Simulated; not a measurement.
Structure of amorphous Si16Al8O44 (periodic cell): The frame is taken from the quench, at a set temperature of 300 K (mean kinetic temperature of the stretch 346 K), run with the CHGNet potential and a short-range wall. O atoms were pushed apart under 1.9 Å during the dynamics, to hinder bonds among them. The volume is set by the preparation, not predicted. It is a model cell: composition and starting density were chosen by hand, and all elements were melted together. The stretch lasted under a few ps.

```xyz
68
Lattice="9.4084 0.0000 0.0000 0.0000 9.4084 0.0000 0.0000 0.0000 9.4084" Properties=species:S:1:pos:R:3 pbc="T T T"
Si     8.3374     3.4440     0.6296
Si     5.4251     9.2402     2.8998
Si     3.5637     4.3715     2.1197
Si     1.1651     7.5777     3.7145
Si     3.6105     1.6415     0.9910
Si     8.1194     2.8718     5.9805
Si     7.4992     5.1978     7.6554
Si     5.1368     0.4215     8.1362
Si     4.8668     6.6843     8.6708
Si     1.5222     3.2924     7.1384
Si     5.9273     6.7798     5.8443
Si     3.5167     8.4376     5.3013
Si     0.6125     8.2890     0.7635
Si     3.2046     2.9846     4.7520
Si     7.6345     2.0774     3.1588
Si     0.0086     5.5373     2.1028
Al     8.2736     0.6926     8.6502
Al     8.7829     7.9321     6.3343
Al     6.2198     6.2047     2.1317
Al     6.2338     0.5246     5.4875
Al     1.3703     1.0803     3.0087
Al     5.9370     4.2198     4.1774
Al     1.8102     0.2542     7.8117
Al     2.0539     5.7021     9.1788
O      4.8861     2.9561     4.7167
O      6.8949     8.1984     5.9140
O      1.0357     8.6261     2.3655
O      2.7079     9.0557     6.4882
O      7.1475     3.8574     6.8447
O      0.4800     6.5219     0.7291
O      4.1752     3.2162     1.0340
O      5.0246     0.8577     6.5907
O      1.7106     1.8746     7.7967
O      2.6611     5.4476     1.3620
O      3.4663     6.0924     8.3027
O      2.6947     7.7977     4.0804
O      6.5254     5.7276     4.8264
O      6.0084     7.8235     2.6067
O      8.4757     6.2666     7.0199
O      0.0386     7.8937     4.7970
O      6.6533     0.7874     3.5582
O      5.9979     6.0657     7.4887
O      8.8249     2.3849     8.9642
O      2.7811     3.6915     6.1621
O      3.7644     1.0482     8.8513
O      2.1803     1.5431     1.5645
O      8.5442     8.9547     0.5784
O      0.2383     3.9693     1.5337
O      7.6818     1.3070     6.1132
O      9.0984     1.4068     3.2887
O      5.6150     6.1304     0.5350
O      4.6455     9.2923     4.4022
O      0.8546     6.0312     3.4234
O      2.7436     3.7832     3.4132
O      0.2423     3.3104     5.9077
O      9.3622     9.0688     7.5052
O      1.4081     4.3980     8.2913
O      4.9305     8.2821     8.4707
O      7.6745     4.7056     9.1675
O      7.2526     2.7332     1.7491
O      2.3545     1.5976     4.3634
O      7.5159     3.2400     4.3566
O      1.8272     8.5888     9.2096
O      6.5516     0.8186     8.7241
O      5.0135     5.0075     2.8312
O      4.5782     0.7046     1.8942
O      4.4125     7.0843     5.7833
O      7.8465     5.6876     2.2647
```

All values below come from PBE, scalar-relativistic without spin-orbit coupling (plane waves to 420 eV, PAW). Sampling: the zone centre alone; Fermi-Dirac width 0.02 eV; no spin polarisation.

Question: What static pressure (without the ions' kinetic part) does the frame have on this sampling and cutoff?

Answer: 3.90 GPa

Question: Predict the force on each atom.

Answer: 
| atom | Fx | Fy | Fz |
|---|---|---|---|
| Si1 | 0.02 | 0.20 | -0.31 |
| Si2 | -0.45 | 0.50 | 0.83 |
| Si3 | 0.85 | -0.66 | -0.41 |
| Si4 | -1.38 | -0.07 | 0.31 |
| Si5 | 1.72 | 0.97 | -1.85 |
| Si6 | -0.62 | -0.66 | -0.41 |
| Si7 | -0.38 | 0.72 | 0.84 |
| Si8 | -0.45 | 0.95 | 0.37 |
| Si9 | 0.86 | 0.46 | 0.25 |
| Si10 | -0.55 | 0.76 | -0.80 |
| Si11 | 2.76 | 0.86 | 1.53 |
| Si12 | 1.22 | -0.43 | 0.55 |
| Si13 | -2.15 | -0.83 | 0.15 |
| Si14 | 0.00 | -1.62 | -0.32 |
| Si15 | 2.99 | -2.01 | -0.19 |
| Si16 | 0.74 | -0.72 | -1.09 |
| Al17 | -0.08 | -0.06 | 0.03 |
| Al18 | -1.80 | -0.90 | 0.89 |
| Al19 | -0.53 | 0.12 | -1.04 |
| Al20 | 0.67 | -0.78 | -0.91 |
| Al21 | -0.29 | 0.99 | 0.16 |
| Al22 | -0.52 | 0.04 | 0.72 |
| Al23 | -0.24 | -2.39 | -0.10 |
| Al24 | -0.37 | -0.38 | 0.20 |
| O25 | -0.93 | -0.01 | -0.05 |
| O26 | -0.45 | -0.78 | -0.26 |
| O27 | 0.30 | -0.38 | 1.38 |
| O28 | -0.26 | -0.91 | -0.58 |
| O29 | 0.31 | -0.91 | -0.98 |
| O30 | 0.43 | 1.07 | 0.25 |
| O31 | -0.98 | -0.10 | 1.14 |
| O32 | -0.74 | 0.01 | 1.35 |
| O33 | -0.86 | 1.95 | -0.50 |
| O34 | 0.85 | -0.33 | 1.05 |
| O35 | -0.60 | 0.33 | -0.50 |
| O36 | -0.30 | -0.13 | -0.25 |
| O37 | -0.18 | -0.22 | -0.07 |
| O38 | -0.29 | 0.62 | 0.33 |
| O39 | 0.90 | 0.84 | -0.24 |
| O40 | 1.01 | 0.99 | -0.62 |
| O41 | -0.14 | 0.62 | 0.44 |
| O42 | 0.24 | 0.20 | -1.50 |
| O43 | -0.47 | -1.62 | -0.29 |
| O44 | 0.25 | -0.36 | -0.69 |
| O45 | 0.74 | 0.55 | 0.95 |
| O46 | -2.15 | -0.21 | 0.27 |
| O47 | 1.57 | -0.23 | 0.38 |
| O48 | -0.89 | 1.28 | 0.48 |
| O49 | 0.72 | 1.44 | -0.16 |
| O50 | -0.46 | 0.80 | -0.28 |
| O51 | -0.45 | 0.25 | 0.00 |
| O52 | 0.72 | -0.31 | -0.19 |
| O53 | -0.41 | -1.17 | -1.79 |
| O54 | 0.54 | 1.62 | -1.17 |
| O55 | 0.86 | -0.13 | 1.86 |
| O56 | 0.10 | 1.12 | -0.03 |
| O57 | -0.94 | 0.17 | -0.52 |
| O58 | -0.03 | -1.71 | -0.10 |
| O59 | 0.57 | -0.56 | 1.05 |
| O60 | 0.08 | 0.87 | -0.66 |
| O61 | 0.58 | -0.34 | 0.77 |
| O62 | -0.53 | 0.16 | -0.53 |
| O63 | 0.45 | -0.41 | 0.23 |
| O64 | 0.29 | 0.40 | 0.19 |
| O65 | 0.26 | -0.34 | -0.04 |
| O66 | 0.77 | -0.65 | 0.14 |
| O67 | -2.29 | 1.40 | -0.47 |
| O68 | -0.21 | 0.03 | 0.79 |
(forces in eV/Å)
